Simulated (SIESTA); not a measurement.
## SIESTA run on Mg6NbSn (Amm2, 8 atoms in the cell): self-consistent single point

Method of the run: GGA PBEsol, numerical atomic orbitals TZP, PseudoDojo PBEsol standard norm-conserving potentials (rewritten from UPF to PSML) (SIESTA).

This input was run:

```
# files in the folder: Mg.psml Nb.psml Sn.psml (PseudoDojo PBEsol standard)
SystemName  Mg6NbSn
SystemLabel mg6nbsn

NumberOfAtoms                8
NumberOfSpecies              3
%block ChemicalSpeciesLabel
  1 12 Mg
  2 41 Nb
  3 50 Sn
%endblock ChemicalSpeciesLabel
LatticeConstant              4.989000 Ang
%block LatticeVectors
     1.000000000    0.000000000    0.000000000
     0.000000000    0.636577470    1.084092002
     0.000000000   -0.636577470    1.084092002
%endblock LatticeVectors
AtomicCoordinatesFormat      Bohr
%block AtomicCoordinatesAndAtomicSpecies
     0.000000000   -2.936799873   11.948348542  1
     0.000000000    2.936799873   11.948348542  1
     0.000000000   -0.000000000    6.818195539  1
     4.713921818   -2.954204377    8.558158975  1
     4.713921818    2.954204377    8.558158975  1
     4.713921818   -0.000000000    3.387327785  1
     4.713921818   -0.000000000   13.643749945  2
     0.000000000    0.000000000   16.903115194  3
%endblock AtomicCoordinatesAndAtomicSpecies

XC.functional                GGA
XC.authors                   PBEsol
PAO.BasisSize                TZP
PAO.EnergyShift              0.01 Ry
MeshCutoff                   300 Ry
%block kgrid.MonkhorstPack
    6   0   0  0.0
    0   5   0  0.0
    0   0   5  0.0
%endblock kgrid.MonkhorstPack
OccupationFunction           FD
ElectronicTemperature        100.0 meV
Spin                         polarized
%block DM.InitSpin
  1 +0.00
  2 +0.00
  3 +0.00
  4 +0.00
  5 +0.00
  6 +0.00
  7 +1.00
  8 +0.00
%endblock DM.InitSpin

MaxSCFIterations             150
SCF.Mixer.Method             Pulay
SCF.Mixer.Weight             0.1
SCF.Mixer.History            6
SCF.DM.Tolerance             1.0E-05
Diag.ParallelOverK           true
WriteForces                  true
Charge.Mulliken              end
```

The program printed (abridged):

```
reinit: Reading from file input.fdf

reinit: System Name: Mg6NbSn
reinit: System Label: mg6nbsn

NOTE on units for spin output:
{S} is the spin magnetic moment, in units of the Bohr magneton,
assuming a g-factor for the electron spin of exactly 2.
The spin magnetic moment is then numerically equal to the charge inbalance,
in units of electrons, between the spin-up and -down channels.

coor:   Atomic-coordinates input format  =     Cartesian coordinates
coor:                                            (in Bohr units)

siesta: Atomic coordinates (Bohr) and species
siesta:      0.00000  -2.93680  11.94835  1        1
siesta:      0.00000   2.93680  11.94835  1        2
siesta:      0.00000  -0.00000   6.81820  1        3
siesta:      4.71392  -2.95420   8.55816  1        4
siesta:      4.71392   2.95420   8.55816  1        5
siesta:      4.71392  -0.00000   3.38733  1        6
siesta:      4.71392  -0.00000  13.64375  2        7
siesta:      0.00000   0.00000  16.90312  3        8

siesta: System type = bulk

initatomlists: Number of atoms, orbitals, and projectors:      8   107    98

siesta: ******************** Simulation parameters ****************************
redata: Spin configuration                          = collinear
redata: Time-Reversal Symmetry                      = T
redata: Number of Atomic Species                    =        3
redata: Mesh Cutoff                                 =   300.0000 Ry
redata: Net charge of the system                    =     0.0000 |e|
redata: Min. number of SCF Iter                     =        0
redata: Max. number of SCF Iter                     =      150
redata: SCF convergence failure will abort job
redata: SCF mix quantity                            = Hamiltonian
redata: Mix DM or H after convergence               =   F
redata: Recompute H after scf cycle                 =   F
redata: Mix DM in first SCF step                    =   T
redata: No kicks to SCF
   [... lines left out ...]

                        Single-point calculation

superc: Internal auxiliary supercell:     5 x     3 x     3  =      45
superc: Number of atoms, orbitals, and projectors:    360   4815   4410

outcell: Unit cell vectors (Ang):
        4.989000    0.000000    0.000000
        0.000000    3.175885    5.408535
        0.000000   -3.175885    5.408535

outcell: Cell vector modules (Ang)   :    4.989000    6.272041    6.272041
outcell: Cell angles (23,13,12) (deg):     60.8428     90.0000     90.0000
outcell: Cell volume (Ang**3)        :    171.3910
new_DM -- step:     1
Initializing Density Matrix...

Attempting to read DM from file... Failed...
initDM: WARNING: atom 1 has a closed-shell and cannot be polarized
initDM: WARNING: atom 2 has a closed-shell and cannot be polarized
initDM: WARNING: atom 3 has a closed-shell and cannot be polarized
initDM: WARNING: atom 4 has a closed-shell and cannot be polarized
initDM: WARNING: atom 5 has a closed-shell and cannot be polarized
initDM: WARNING: atom 6 has a closed-shell and cannot be polarized
DM filled with atomic data (user-defined):

InitMesh: MESH = 54 x 60 x 60 = 194400
InitMesh: Mesh cutoff (required, used) =   300.000   323.789 Ry

stepf: Fermi-Dirac step function
        iscf     Eharris(eV)        E_KS(eV)     FreeEng(eV)     dDmax    Ef(eV) dHmax(eV)
   scf:    1   -13468.106498   -13500.984169   -13501.127541  0.710577 -2.808022 16.981245
     spin moment: {S} , |S| = {        0.0        0.0    0.45724 }     0.45724
   scf:    2   -13511.588759   -13508.111530   -13508.276665  0.157784 -3.140097  6.184670
     spin moment: {S} , |S| = {        0.0        0.0    0.63794 }     0.63794
   scf:    3   -13509.033657   -13508.916306   -13509.088074  0.048103 -3.291022  3.898219
     spin moment: {S} , |S| = {        0.0        0.0    0.65984 }     0.65984
   scf:    4   -13507.233710   -13508.642499   -13508.821815  0.115058 -3.231261  4.616330
     spin moment: {S} , |S| = {        0.0        0.0    0.61887 }     0.61887
   scf:    5   -13491.912643   -13504.560556   -13504.740763  0.151875 -3.706546 11.559923
     spin moment: {S} , |S| = {        0.0        0.0    0.54710 }     0.54710
   scf:    6   -13510.868095   -13509.343616   -13509.531744  0.099299 -3.427746  1.656574
   [... lines left out ...]
   scf:   41   -13509.436575   -13509.436616   -13509.632112  0.002653 -3.386499  0.000105
     spin moment: {S} , |S| = {        0.0        0.0    0.04988 }     0.04988
   scf:   42   -13509.436597   -13509.436606   -13509.632112  0.000343 -3.386501  0.000086
     spin moment: {S} , |S| = {        0.0        0.0    0.04743 }     0.04743
   scf:   43   -13509.436564   -13509.436525   -13509.632113  0.003872 -3.386522  0.000059
     spin moment: {S} , |S| = {        0.0        0.0    0.01969 }     0.01969
   scf:   44   -13509.436525   -13509.436525   -13509.632113  0.000029 -3.386521  0.000052
     spin moment: {S} , |S| = {        0.0        0.0    0.01951 }     0.01951
   scf:   45   -13509.436518   -13509.436511   -13509.632114  0.001586 -3.386521  0.000088
     spin moment: {S} , |S| = {        0.0        0.0    0.00823 }     0.00823
   scf:   46   -13509.436511   -13509.436511   -13509.632114  0.000004 -3.386522  0.000111
     spin moment: {S} , |S| = {        0.0        0.0    0.00823 }     0.00823
SCF Convergence by DM+H criterion
max |DM_out - DM_in|         :     0.0000043204
max |H_out - H_in|      (eV) :     0.0001106505
SCF cycle converged after 46 iterations

Using DM_out to compute the final energy and forces

siesta: E_KS(eV) =           -13509.4365

siesta: E_KS - E_eggbox =    -13509.4365

siesta: Atomic forces (eV/Ang):
     1    0.000000   -0.035951    0.004893
     2    0.000000    0.035951    0.004893
     3    0.000000   -0.000000   -0.015232
     4    0.000000   -0.025706   -0.009616
     5    0.000000    0.025706   -0.009616
     6   -0.000000    0.000000    0.026483
     7    0.000000   -0.000000    0.111695
     8   -0.000000   -0.000000   -0.186139
   Tot    0.000000    0.000000   -0.072638
   Max    0.186139
   Res    0.046635    sqrt( Sum f_i^2 / 3N )
   Max    0.186139    constrained

Stress tensor Voigt[x,y,z,yz,xz,xy] (kbar):        3.70        6.28        4.59       -0.00        0.00       -0.00
(Free)E + p*V (eV/cell)   -13510.1514
Target enthalpy (eV/cell)   -13509.6321

siesta: Program's energy decomposition (eV):
siesta: Ebs     =     -3325.419647
siesta: Eions   =     16503.488752
siesta: Ena     =      1637.309187
siesta: Ekin    =      7269.895316
siesta: Enl     =     -3791.680900
siesta: Eso     =         0.000000
siesta: Edftu   =         0.000000
siesta: DEna    =        90.047547
siesta: DUscf   =         3.197766
siesta: DUext   =         0.000000
siesta: Ex      =     -2073.152992
siesta: Ec      =      -141.563681
siesta: Exc     =     -2214.716674
siesta: Eharris =    -13509.436511
siesta: Etot    =    -13509.436511
siesta: FreeEng =    -13509.632114

siesta: Atomic forces (eV/Ang):
siesta:      1    0.000000   -0.035951    0.004893
siesta:      2    0.000000    0.035951    0.004893
siesta:      3    0.000000   -0.000000   -0.015232
siesta:      4    0.000000   -0.025706   -0.009616
siesta:      5    0.000000    0.025706   -0.009616
siesta:      6   -0.000000    0.000000    0.026483
siesta:      7    0.000000   -0.000000    0.111695
siesta:      8   -0.000000   -0.000000   -0.186139
siesta: ----------------------------------------
   [... lines left out ...]
siesta: Cell volume =        171.390960 Ang**3
siesta:          -4.85431790         -3.90001925  kBar
   [... lines left out ...]
               5pz     5px     4dxy    4dyz    4dz2    4dxz    4dx2-y2 4dxy
               4dyz    4dz2    4dxz    4dx2-y2 4dxy    4dyz    4dz2    4dxz
               4dx2-y2
   7  6.302   0.946   0.095  -0.222   0.447   0.993   0.982   0.974   0.071
              0.096   0.081   0.379   0.339   0.359   0.314   0.321   0.066

              0.091   0.083   0.039   0.076  -0.054  -0.068  -0.071   0.014

             -0.050

Species: Sn
Atom  Qatom  Qorb
               5s      5s      5s      5py     5pz     5px     5py     5pz
               5px     5py     5pz     5px     4dxy    4dyz    4dz2    4dxz
               4dx2-y2 5dxy    5dyz    5dz2    5dxz    5dx2-y2
   8  7.329   0.584   0.064   0.037   0.548   0.501   0.430  -0.309  -0.342
             -0.246   0.242   0.344   0.286   1.005   1.005   1.005   1.002

              1.004   0.049   0.026   0.042   0.022   0.030

mulliken: Qtot =       43.496

Mulliken Atomic Populations:
Atom #   charge [q] valence [e]      Sz [e]  Species
     1     0.123774    9.876226    0.000026  Mg
     2     0.123774    9.876226    0.000026  Mg
     3     0.062427    9.937573    0.000004  Mg
     4     0.076932    9.923068   -0.000126  Mg
     5     0.076932    9.923068   -0.000126  Mg
     6    -0.192704   10.192704   -0.000268  Mg
     7     0.387443   12.612557    0.008519  Nb
     8    -0.658578   14.658578    0.000174  Sn
 Total     0.000000                0.008230
```

The run converged in 46 iterations.

The starting cell comes from a database of computed structures (which also holds hypothetical and non-ambient phases and stackings), without a prior relaxation at this level. The starting moments vanished: the run ended non-magnetic. Values carry the incompleteness of an atom-centred basis.

Cost on one core of a shared machine: roughly 5 min.
